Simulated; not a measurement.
## ScCuO2: pressure series

Start from ScCuO2 (space group P6_3/mmc, No. 194; a = 3.203 Å, c = 11.284 Å).

Cell and atoms are relaxed at each pressure.

Levels (PAW): PBEsol (420 eV, spin-orbit coupling left out); HSE06 (420 eV, no SOC).

Band gaps by level, all at the geometries relaxed with PBEsol:

```tsv
case	PBEsol	HSE06
base	2.33 eV	3.68 eV
pressure −2 GPa	2.34 eV	3.69 eV
pressure −1 GPa	2.33 eV	3.69 eV
pressure 0.7 GPa	2.33 eV	3.68 eV
pressure 1.5 GPa	2.32 eV	…
pressure 3 GPa	2.31 eV	…
pressure 7.5 GPa	2.29 eV	3.63 eV
pressure 10 GPa	2.27 eV	…
```

Problem. Complete the table.

Solution. 
- pressure 1.5 GPa, HSE06: 3.67 eV
- pressure 3 GPa, HSE06: 3.66 eV
- pressure 10 GPa, HSE06: 3.61 eV

Single points use the geometry relaxed with PBEsol. HSE06 gaps are upper bounds (no full band path). Load acts through the strain it causes; cell and atoms are relaxed under it. Stability against distortions was not tested. Competing high-pressure phases were not computed. No Hubbard U is applied. All final runs are without spin polarisation.
